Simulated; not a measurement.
Checking a run of the unnamed code on a (101) slab of Pd (cut from a parent of space group no. 225; 12 atoms in the cell). The aim is a self-consistent single point with DFT, PBE, plane waves, PAW files.

Cell that was meant: a = 3.8668 Å, b = 5.4684 Å, c = 16.9249 Å, α = 90.00°, β = 90.00°, γ = 90.00°.

Part of the input:

Unnamed-code input:
```yaml
    - { symbol: Pd, position: [0.50000000, 0.20833300, 0.62274500] }
    - { symbol: Pd, position: [0.00000000, 0.95833300, 0.70457700] }
    - { symbol: Pd, position: [0.50000000, 0.70833300, 0.62274500] }
basis:
  ecutwfc: 65.0
kpoints:
  mp_grid: { grid: [5, 3, 1] }
hamiltonian:
  xc: pbe
  pseudopotentials: { paw: { folder: ./paw }, kind: paw }
scf:
  occupations: { method: methfessel_paxton, width: 0.272 }
output:
  forces: true
  eigenvalues: true
```

Log, with long lists cut:

```
   [... lines left out ...]
Bands: 130, of which v1, the nominal top of the filled ones, is band 108 counted from 1 (107 counted from 0)
Symmetry: 16 space group operations
Space group: Pmmn (ITA 59), of the structure as read, at distance tolerance 7.1e-5 Å
k-points: 6 of 15
Initial density: superposition of atomic densities (neutral atoms: chi_scale 0, normalization atom)
Initial wavefunctions: pseudopotential atomic-orbital guess
Eigensolver: davidson
Functional: x = pbe(κ = 0.804, μ = 0.2195149727645171), c = pbe(β = 0.06672455060314922)
SCF iter   1: F=—  HF=-81123.212909 eV  |F-HF|=—  |Δ(HF+E_count)|=         —  Δρ=1.19e0  dr2=1.17e4  ethr=3.10e-3  ⟨swp⟩=1.0  Hψ=2579  notcnv=0
all-band conjugate gradients solve this SCF's bands
preconditioner: auto → LDOS
SCF iter   2: F=—  HF=-77229.983347 eV  |F-HF|=—  |Δ(HF+E_count)|=    3.89e3  S|Δr|=    0.00e0  Δρ=1.15e-1  dr2=7.88e1  ethr=3.10e-3  ⟨swp⟩=12.2  Hψ=7420  notcnv=0  defer=41
   [... lines left out ...]
SCF iter  12: F=—  HF=-77211.441030 eV  |F-HF|=—  |Δ(HF+E_count)|=   2.24e-6  S|Δr|=    0.00e0  Δρ=1.00e-5  dr2=1.06e-6  ethr=4.66e-9  ⟨swp⟩=3.0  Hψ=1395  notcnv=0  defer=63
SCF iter  13: F=—  HF=-77211.441030 eV  |F-HF|=—  |Δ(HF+E_count)|=   1.52e-7  S|Δr|=    0.00e0  Δρ=7.76e-6  dr2=2.76e-7  ethr=4.88e-10  ⟨swp⟩=3.3  Hψ=1424  notcnv=0  defer=62
SCF iter  14: F=-77211.441030 eV  HF=-77211.441030 eV  |F-HF|=1.67e-8  |Δ(HF+E_count)|=   7.18e-8  S|Δr|=    0.00e0  Δρ=2.30e-6  dr2=2.45e-8  ethr=4.63e-11  ⟨swp⟩=30.8  Hψ=5828  notcnv=0
SCF 1 converged in 14 iterations: F = -77211.441030 eV  dr2 = 2.45e-8
Stability not checked (fill_not_monotonic)
Free energy (F): -77211.441030 eV
Internal energy: -77211.471283 eV  (E = F + TS)
E sigma→0 (E₀):  -77211.448593 eV
Entropy (-TS):   0.030253 eV (2.521 meV/atom)
Fermi energy:    9.895871 eV
--- Forces (eV/Å), atoms counted from 1 ---
  atom   1  Pd     0.00000000    -0.00000000    20.02217367
  atom   2  Pd     0.00000000     0.00000000    52.13059961
  atom   3  Pd     0.00000000    -0.00000000    20.02217367
   [... lines left out ...]
  atom  12  Pd    -0.00000000    -0.00000000   -20.02217367
--- Stress (GPa, compression-positive) ---
     -468.937631      -0.000000       0.000000
        0.000000    -502.973453       0.000000
        0.000000       0.000000    -452.531468
  P = ⅓ Tr σ = -474.8142 GPa (-4748.142 kbar)
  The stress holds the Pulay correction. Without it, at fixed plane waves, as pw.x and ABINIT print it: P = -3220.0904 GPa
```

### Question
Is anything amiss in this input, and did it matter?

### Answer
The run is not sound. The fault is a basis or grid far too coarse for these potentials. The error of an incomplete plane-wave basis or grid does not cancel at such settings. To fix it, restore the cutoff that the potentials need and check convergence. The run converged in 14 iterations without an error; against the sound input the free energy goes up by 538 eV/atom and the largest force goes from 0.503 to 52.13 eV/Å.

The sound input it was made from differs as follows (other fixes are possible):
```diff
-basis:
-  ecutwfc: 65.0
-  occupations: { method: methfessel_paxton, width: 0.272 }
+  occupations: { method: methfessel_paxton, width: 0.02 Ry }
```

With that input, the run converged in 13 iterations: free energy E − TS (on the zero of these files) -83670.3997 eV; Fermi level (on the code's own zero) 7.28 eV; pressure averaged over the cell with its vacuum 1.11 GPa; largest force (vector length) 0.503 eV/Å (DFT, PBE, plane waves, PAW files).

On the sound input: the starting cell comes from a database of computed structures (which also holds hypothetical and non-ambient phases and stackings), without a prior relaxation at this level. The slab is cut from that crystal, and its faces are unrelaxed. Its lattice was rescaled in the plane by a random factor within 2.5 % of one. Spin polarisation is off. Without a gap this mesh is coarse (it stands for a supercell whose shortest in-plane vector is 16 Å).
